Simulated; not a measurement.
Start from Ru in the hcp (Mg type) structure (space group P6_3/mmc, No. 194; a = 2.705 Å, c = 4.260 Å).

The other end (x = 1) is Pd in the hcp (Mg type) structure (space group P6_3/mmc, No. 194; a model cell, its experimental status unchecked): 15.00 Å³/atom, gap zero; this end may not be an ambient phase.

Calculations: unnamed code, r2SCAN, PAW, cutoff 500 eV, no spin-orbit coupling.

Before the change:

The shortest interatomic distance comes out as 4.991 bohr.

The change: Pd replaces 50.0 % of the Ru, ordered in a cell of 8 atoms (starting symmetry C2) and fully relaxed.

Starting cell:

```xyz
8
Lattice="-1.3770 2.3850 -4.3378 -1.3770 2.3850 4.3378 5.5079 0.0000 0.0000" Properties=species:S:1:pos:R:3 pbc="T T T"
Pd    -1.3770     3.9750    -1.0845
Ru     0.0000     1.5900    -1.0845
Pd     1.3770     3.9750    -1.0845
Pd     2.7539     1.5900    -1.0845
Ru     1.3770     0.7950     1.0845
Pd     0.0000     3.1800     1.0845
Ru     4.1309     0.7950     1.0845
Ru     2.7539     3.1800     1.0845
```

### Question
What happens to the mixing energy?

### Answer
The mixing energy comes out as +0.24 eV/atom (to 0.01 eV only: unlike meshes or grids) (against an end that may be hypothetical).

### Question
Estimate the effect on the shortest interatomic distance.

### Answer
The shortest interatomic distance decreases by 0.077 bohr (4.991 bohr → 4.914 bohr).

### Question
How does this affect the deviation of the volume from the linear?

### Answer
The deviation of the volume from the linear (Vegard-type) interpolation comes out as -0.4 %.

These are small ordered cells, not random alloys; other orderings at the same x differ. Stability against distortions was not tested. The final runs are not spin-polarised. Pd lies near a magnetic instability that expansion can trigger; it was not tested. Pd has a high density of states at the Fermi level and may be magnetic at this level. This is not the structure that Pd has at room temperature and ambient pressure.
